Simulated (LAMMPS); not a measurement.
Impacts with the tilt varied (azimuth 22°, or 0° at normal incidence); first case: 40 independent impacts of a 200 eV C atom on a fresh (001) slab of Si (diamond structure) at 300 K, 0° from the normal (azimuth 0°), each followed for 5.2 ps in a slab 37 Å deep.

Method: classical MD, pair style tersoff/zbl, file SiC.tersoff.zbl; code LAMMPS.

| tilt (°) | sputter yield | vacant sites below 4 Å | mean depth of stopped ions | reflected |
|---|---|---|---|---|
| 0 | 0.15 ± 0.07 atoms/ion | 3.7 ± 0.2 | 14 ± 1 Å | 5 of 40 |
| 7 | 0.20 ± 0.07 atoms/ion | 3.5 ± 0.2 | 11 ± 1 Å | 4 of 40 |
| 45 | 0.4 ± 0.1 atoms/ion | 2.9 ± 0.3 | 14 ± 2 Å | 4 of 40 |
| 65 | 0.8 ± 0.1 atoms/ion | 1.4 ± 0.2 | 14 ± 2 Å | 17 of 40 |

Caution: no electronic stopping, which lengthens ranges.

Caution: some ions came near the held bottom, so the tail is cut.

Caution: depths under zero lie above the old surface, the extra atoms can include the ion, and sites are counted after a short relaxation.

Caution: the (001) face starts bulk-cut, without dimer rows.

The ± values are statistical; the model's systematic error is not in them.
